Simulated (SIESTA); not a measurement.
**A short convergence ladder for MgH2 (Cmm2, 6 atoms in the cell)**

```yaml
crystal:
  lattice:
    - [4.53356, 0.00000, 0.00000]
    - [0.00000, 4.53356, 0.00000]
    - [0.00000, 0.00000, 3.02906]
  atoms:
    - { symbol: Mg, position: [0.00000, 0.00000, 0.01651] }
    - { symbol: Mg, position: [0.50000, 0.50000, 0.50000] }
    - { symbol: H, position: [0.30400, 0.30400, 0.00000] }
    - { symbol: H, position: [0.80400, 0.19600, 0.50000] }
    - { symbol: H, position: [0.19600, 0.80400, 0.50000] }
    - { symbol: H, position: [0.69600, 0.69600, 0.00000] }
```

Base method: GGA PBE, numerical atomic orbitals DZP, PseudoDojo PBE standard norm-conserving potentials (rewritten from UPF to PSML) (SIESTA).

Base settings: XC.functional = GGA; XC.authors = PBE; potentials = PseudoDojo PBE standard; PAO.BasisSize = DZP; PAO.EnergyShift = 0.01 Ry; MeshCutoff = 350 Ry; kgrid.MonkhorstPack = 6 6 8; OccupationFunction = FD; ElectronicTemperature = 0.01 eV; MaxSCFIterations = 150.

**The width of Fermi-Dirac smearing**

The mesh stays at the base's, so the ladder's end is converged at best in this setting alone.

Only quantities that move along the ladder and can be compared are tabulated.

```tsv
ElectronicTemperature	free energy less the last step's (meV/atom)	pressure (GPa)	gap on the mesh (eV)
1 eV	-66.08	2.11	3.692
0.5 eV	-2.24	0.42	3.643
0.2 eV	0.00	0.31	3.639
0.1 eV	0.00	0.31	3.639
0.02 eV	0.00	0.31	3.639
```

Widest ElectronicTemperature that holds the gap on the mesh within 0.02 eV of the last step, with all finer ones: 0.5 eV; the step before is off by 0.053 eV.

Widest ElectronicTemperature that holds the pressure within 0.5 GPa of the last step, with all finer ones: 0.5 eV; the step before is off by 1.8 GPa.

Widest ElectronicTemperature that holds the free energy within 0.5 meV/atom of the last step, with all finer ones: 0.2 eV; the step before is off by 2.2 meV/atom.

On the base run: the starting cell has typed, rounded lattice constants, without a prior relaxation at this level. Its lattice was rescaled by up to half a per cent. One atom was moved a little off its site on purpose. Values carry the incompleteness of an atom-centred basis.
